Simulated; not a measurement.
**YN: tensor shear ε_xy = −2.58 %**

The parent structure is YN in the rock salt structure (space group Fm-3m, No. 225; a = 4.896 Å). Axes: x, y, z lie along the cube axes.

Now apply this change: a pure shear with ε_xy = ε_yx = -0.0258, atoms relaxed at fixed cell.

Method: r2SCAN (plane waves to 500 eV, PAW, spin-orbit coupling left out). Settings: 12×12×12 k-points, 0.05 eV Fermi–Dirac smearing.

The volume per atom is nearly the same (14.67 Å³ against 14.66 Å³) and the space group changes from Fm-3m (No. 225) to Immm (No. 71). The shortest interatomic distance stays 2.448 Å and the energy goes up by 16 meV/atom. The pressure (mean of the normal stresses, compression positive) stays essentially unchanged (0.00 GPa against 0.02 GPa) and the band gap drops by 0.146 eV (0.58 eV → 0.44 eV). The gap character comes out as indirect, Γ → X and the valence-band top at Γ (three highest levels, from the VBM) goes from 0.00, 0.00, 0.00 eV to 0.00, -0.13, -0.23 eV. The valley order (the lowest conduction-band minima on the path, energy above the VBM, named in the base's zone) becomes X along [001] 0.44 eV; X along [010] 0.44 eV (base: X along ⟨100⟩ 0.58 eV) and the stress (xx, yy, zz, yz, xz, xy; compression positive) amounts to (0.17, 0.17, -0.26, 0.00, 0.00, 6.80) GPa.

The cells carry an imposed strain or load. No phonon test of stability was made. Labels are those of the standard path for the cell's own space group.

The program is an electronic-structure code.
